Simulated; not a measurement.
# Convergence study of the k-point mesh for Ge (Imma, 2 atoms in the cell)

```
Ge
1.0
   -2.56677     2.56677     1.39322
    2.56677    -2.56677     1.39322
    2.56677     2.56677    -1.39322
Ge
2
Direct
  0.26794   0.76794   0.50000
  0.50000   0.50000   0.00000
```

Method: PBE (plane waves, PAW).

Base settings: basis.ecutwfc = 420 eV; kpoints.mp_grid.grid = 13 13 13; hamiltonian.xc = pbe; hamiltonian.pseudopotentials = {kind: paw} (the program's default PAW files); scf.occupations.method = fermi_dirac; scf.occupations.width = 0.1 eV.

Only quantities that move along the ladder and can be compared are tabulated.

The starting cell comes from a database of computed structures (which also holds hypothetical and non-ambient phases and stackings), without a prior relaxation at this level. Its lattice was rescaled by up to half a per cent. One atom was moved a little off its site on purpose. In the base run, with a pressure of about 4 GPa the cell is away from its equilibrium volume at this level. The program's pressure includes its estimate of the finite-basis (Pulay) stress.

```tsv
kpoints.mp_grid.grid	free energy less the last step's (meV/atom)	pressure (GPa)	largest difference of a force vector from the last step's (eV/Å)
2 2 2	-240.09	9.79	0.089
3 3 3	178.70	1.72	0.010
4 4 4	48.16	3.76	0.005
5 5 5	-0.14	4.72	0.009
6 6 6	5.12	3.76	0.003
7 7 7	-19.82	3.54	0.009
8 8 8	8.55	3.92	0.004
9 9 9	5.26	3.87	0.003
10 10 10	1.00	3.89	0.001
11 11 11	-1.47	3.96	0.001
13 13 13	-1.62	3.81	0.002
14 14 14	1.98	3.89	0.001
16 16 16	-0.95	3.86	0.002
17 17 17	-0.84	3.83	0.001
19 19 19	-0.13	3.84	0.001
23 23 23	-0.20	3.85	0.000
26 26 26	0.06	3.87	0.000
29 29 29	0.05	3.85	0.000
32 32 32	-0.04	3.86	0.000
36 36 36	0.04	3.86	0.000
39 39 39	0.00	3.85	0.000
```

Coarsest kpoints.mp_grid.grid that holds the free energy within 0.5 meV/atom of the last step, with all finer ones: 19 19 19; the step before is off by 0.84 meV/atom.

Coarsest kpoints.mp_grid.grid that holds the forces within 0.02 eV/Å of the last step, with all finer ones: 3 3 3; the step before is off by 0.089 eV/Å.

Coarsest kpoints.mp_grid.grid that holds the pressure within 0.2 GPa of the last step, with all finer ones: 8 8 8; the step before is off by 0.31 GPa.

Left out of this page: 1 run of the series stopped by limits of time or memory.

Keys are those of the program.
